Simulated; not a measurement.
A working input for FeNi3 (Pmmn, 8 atoms in the cell) (DFT, PBEsol, plane waves, PAW files made with PBE):

Input:
```yaml
crystal:
  lattice:
    - [4.066696, 0.000000, 0.000000]
    - [0.000000, 5.009920, 0.000000]
    - [0.000000, 0.000000, 4.348727]
  atoms:
    - { symbol: Fe, position: [0.500000, 0.000000, 0.167250], spin: 4.0 }
    - { symbol: Fe, position: [0.000000, 0.500000, 0.832750], spin: 4.0 }
    - { symbol: Ni, position: [0.000000, 0.000000, 0.827670], spin: 2.0 }
    - { symbol: Ni, position: [0.500000, 0.500000, 0.172330], spin: 2.0 }
    - { symbol: Ni, position: [0.500000, 0.246550, 0.667860], spin: 2.0 }
    - { symbol: Ni, position: [0.500000, 0.753450, 0.667860], spin: 2.0 }
    - { symbol: Ni, position: [0.000000, 0.253450, 0.332140], spin: 2.0 }
    - { symbol: Ni, position: [0.000000, 0.746550, 0.332140], spin: 2.0 }
basis:
  ecutwfc: 420.0 eV
kpoints:
  mp_grid: { grid: [5, 4, 5] }
hamiltonian:
  xc: pbesol
  pseudopotentials: { paw: { folder: ./paw }, kind: paw }
magnetization:
  spin_polarized: true
scf:
  occupations: { method: cold, width: 0.2 eV }
output:
  forces: true
  eigenvalues: true
  stress: true
```

The run converged in 18 iterations: free energy E − TS (on the zero of these files) -43728.0427 eV; Fermi level (on the code's own zero) 17.89 eV; pressure -9.01 GPa; largest force (vector length) 0.100 eV/Å; size of the cell's spin moment 9.34 μB. Each of these slips is then made, one at a time:

(1)
```diff
-    - [4.066696, 0.000000, 0.000000]
-    - [0.000000, 5.009920, 0.000000]
-    - [0.000000, 0.000000, 4.348727]
+    - [2.152003, 0.000000, 0.000000]
+    - [0.000000, 2.651135, 0.000000]
+    - [0.000000, 0.000000, 2.301247]
```

(2)
```diff
-  mp_grid: { grid: [5, 4, 5] }
+  mp_grid: { grid: [1, 1, 1] }
```

(3)
```diff
-    - { symbol: Ni, position: [0.000000, 0.000000, 0.827670], spin: 2.0 }
+    - { symbol: Ni2+, position: [0.000000, 0.000000, 0.827670], spin: 2.0 }
```

### Question
How does each altered input end?

### Answer

(1) Cell lengths in the wrong unit (bohr against Å). The run converged in 15 iterations without an error; against the sound input the free energy rises by 94.7 eV/atom, the pressure goes from -9.01 to 10730 GPa, the largest force goes from 0.100 to 8.892 eV/Å and the size of the net moment goes from 1.17 to 0.00 μB/atom. The atoms are now so close that their PAW spheres overlap deeply and the frozen cores no longer hold, so these values are a sign of the wrong cell, not reliable figures for the compressed alloy.

(2) A single k-point for a small metallic cell. The run converged in 35 iterations without an error; against the sound input the free energy rises by 193 meV/atom, the pressure goes from -9.01 to -13.62 GPa, the largest force goes from 0.100 to 0.696 eV/Å and the size of the net moment goes from 1.17 to 1.01 μB/atom.

(3) A mistyped element symbol. The program stopped before any SCF iteration.
```
Error: YAML parse error: error: line 9 column 17: `Ni2+` is not an element symbol (H … Og, case-exact)
  --> <input>:9:17
   |
 7 |     - { symbol: Fe, position: [0.500000, 0.000000, 0.167250], spin: 4.0 }
 8 |     - { symbol: Fe, position: [0.000000, 0.500000, 0.832750], spin: 4.0 }
 9 |     - { symbol: Ni2+, position: [0.000000, 0.000000, 0.82767 [...]
```

The starting cell comes from a database of computed structures (which also holds hypothetical and non-ambient phases and stackings), without a prior relaxation at this level. Its lattice was rescaled by a random factor within 2.5 % of one. The magnetic order is the one reached from the typed start; others were not searched systematically. In the base run, with a pressure of about -9 GPa the cell is away from its equilibrium volume at this level. The program's pressure includes its estimate of the finite-basis (Pulay) stress.

Left out of this page: 4 runs of the series outside the window shown, repeating another row's setting, or not comparable.
